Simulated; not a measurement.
The starting structures come from a database of crystals and need not be the phases stable at ambient conditions.

 Where the default PAW files enter, the runs use the earlier of the program's two default sets.

Consider the following.

```
CELL_PARAMETERS angstrom
      4.57074     0.00000     0.00000
     -2.28537     3.95838     0.00000
      2.28537    -1.31946     3.73199
ATOMIC_POSITIONS crystal
  Mg 0.00000 0.00000 0.00000
  Te 0.75000 0.25000 0.75000
```

Space group of this cell: F-43m, zinc blende. The cell is taken as given.

Level of theory: PBEsol (plane waves, PAW).

The current runs along the normal of the first two printed vectors; no spin-orbit coupling. Scaled by the factor s: all lengths (ions clamped). Meshes 8×8×8 and 12×12 across the current in all rows.

```tsv
s	mean pressure (GPa)	slowest mid-gap decay constant κ (1/Å)
0.98	2.0	?
1.00	-0.4	0.150
1.02	-2.2	0.141
```

Problem. Take the slope of the slowest mid-gap decay constant κ against ln s from the two given rows, extrapolate to s = 0.98, and say what the run there gives.

Solution. Slope = (0.141 − 0.150) / ln 1.02 = -0.454 1/Å. The line gives 0.150 + (-0.454) × ln 0.98 = 0.159 1/Å. The run gives 0.160 1/Å, which agrees with the line within the rounding of the rows.
